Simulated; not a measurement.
Structure of amorphous IGZO (In7Ga9Zn12O35) (periodic cell):

```
CELL_PARAMETERS angstrom
      9.23458     0.00000     0.00000
      0.00000     9.23458     0.00000
      0.00000     0.00000     9.23458
ATOMIC_POSITIONS crystal
  In 0.73675 0.27342 0.16176
  In 0.47528 0.10574 0.39834
  In 0.05037 0.82869 0.57953
  In 0.53013 0.48827 0.35737
  In 0.47140 0.61955 0.69082
  In 0.58824 0.85809 0.05933
  In 0.99786 0.90368 0.20085
  Ga 0.09797 0.21990 0.22768
  Ga 0.37881 0.95681 0.72976
  Ga 0.71643 0.79692 0.49641
  Ga 0.85678 0.33783 0.79651
  Ga 0.58605 0.17312 0.90703
  Ga 0.78173 0.01697 0.69540
  Ga 0.33358 0.28892 0.71052
  Ga 0.33049 0.79620 0.38096
  Ga 0.79732 0.66148 0.20613
  Zn 0.03811 0.53395 0.08432
  Zn 0.11101 0.17298 0.55575
  Zn 0.32415 0.02228 0.11139
  Zn 0.21210 0.48744 0.45530
  Zn 0.91251 0.46930 0.46367
  Zn 0.07616 0.09190 0.86960
  Zn 0.56447 0.52760 0.00114
  Zn 0.82022 0.69245 0.85725
  Zn 0.22358 0.76352 0.93202
  Zn 0.81189 0.17032 0.45220
  Zn 0.32925 0.33693 0.07719
  Zn 0.11891 0.51049 0.76165
  O  0.06190 0.59595 0.56952
  O  0.59989 0.66260 0.19209
  O  0.60561 0.67850 0.86998
  O  0.69540 0.34675 0.92677
  O  0.86366 0.47357 0.23702
  O  0.51418 0.39363 0.14509
  O  0.86814 0.77229 0.36118
  O  0.39690 0.81000 0.58464
  O  0.10824 0.72495 0.09989
  O  0.82271 0.33867 0.60088
  O  0.29911 0.58177 0.84311
  O  0.93705 0.51456 0.87429
  O  0.08692 0.32515 0.40951
  O  0.63132 0.27280 0.37470
  O  0.15376 0.89247 0.38513
  O  0.66787 0.99235 0.49305
  O  0.61626 0.08705 0.08530
  O  0.33193 0.60289 0.33583
  O  0.13085 0.28421 0.74439
  O  0.82808 0.81361 0.68084
  O  0.11752 0.05306 0.07366
  O  0.86807 0.13376 0.84283
  O  0.12509 0.35274 0.07839
  O  0.39481 0.42751 0.57833
  O  0.16597 0.91384 0.76792
  O  0.90699 0.13578 0.25442
  O  0.44572 0.91468 0.26423
  O  0.63709 0.61546 0.51997
  O  0.39798 0.24309 0.89186
  O  0.33666 0.11611 0.59409
  O  0.30730 0.18633 0.25278
  O  0.82095 0.80333 0.05446
  O  0.95020 0.04297 0.56522
  O  0.39205 0.90388 0.94084
  O  0.58745 0.03244 0.76545
```

Calculation: PBE, scalar-relativistic without spin-orbit coupling (plane waves to 420 eV, PAW). Neutral PBE cell, which sets geometry, pressure and energy: sampling: a 2×2×2 Γ-centred mesh; Fermi-Dirac width 0.02 eV; no spin polarisation. The usual formal charges leave 2 electrons over, so the level spacing at the Fermi energy parts defect or band states and needn't be the band gap.

It comes from a melt-quench run on a machine-learned potential (CHGNet), relaxed afterwards by DFT. O atoms were pushed apart under 1.9 Å during the dynamics, to hinder bonds among them. The hot cell started wider than the set density and was brought back towards it in steps. It is the lowest in DFT energy of 2 quenches. It is a model cell: composition and starting density were chosen by hand, and all elements were melted together. No dispersion term was used. Its density started from a set value of 5.85 and ended at 5.85 g/cm³. The simulated quench (nominally 320 K/ps over its main leg) is rapid and tends to freeze in more defects than a deposited or slowly cooled glass has. Values belong to this one cell and scatter from quench to quench. The volume was held where the preparation left it.

Task: Give the pressure, the energy against reference phases and the spacing of the highest filled and lowest empty levels.

Result: 
```json
{
  "Pressure on a 2×2×2 Γ-centred mesh": "4.10 GPa",
  "Largest force and stress component on that mesh (the relaxation ran on the zone centre alone)": "0.13 eV/Å and 5.7 GPa",
  "Energy relative to spinel ZnGa2O4 + bixbyite In2O3 + wurtzite ZnO + tetragonal indium (lowest mix at this level among the phases computed, not always the ambient ones)": "0.186 eV/atom",
  "Level spacing at the Fermi energy on a 2×2×2 Γ-centred mesh (PBE)": "within the smearing (under twice its width)"
}
```

Task: At PBE and the zone centre, how localised are the states just below and above the Fermi level (participation number: the atoms over which a state spreads)?

Result: The highest filled state is spread over 57.3 atoms' worth, largest on In1, with weights by element (charge in smoothed Voronoi cells) O 0.50, Zn 0.20, In 0.18. The lowest empty state is spread over 27.2 atoms' worth, largest on In1, with weights by element (charge in smoothed Voronoi cells) O 0.58, In 0.20, Ga 0.11.

The spare electrons fill defect levels or the bottom of the conduction band, and the levels at the Fermi energy are partly filled.

Neighbours within In-In 3.12 Å, In-Ga 2.90 Å, In-Zn 2.90 Å, In-O 2.82 Å, Ga-Ga 2.68 Å, Ga-Zn 2.68 Å, Ga-O 2.32 Å, Zn-Zn 2.68 Å, Zn-O 2.38 Å, O-O 1.58 Å count as bonded. Two cations that share two anions don't count as bonded, nor two that share one unless they lie closer than In-In 3.04 Å, In-Ga 2.82 Å, In-Zn 2.82 Å, Ga-Ga 2.61 Å, Ga-Zn 2.61 Å, Zn-Zn 2.61 Å.
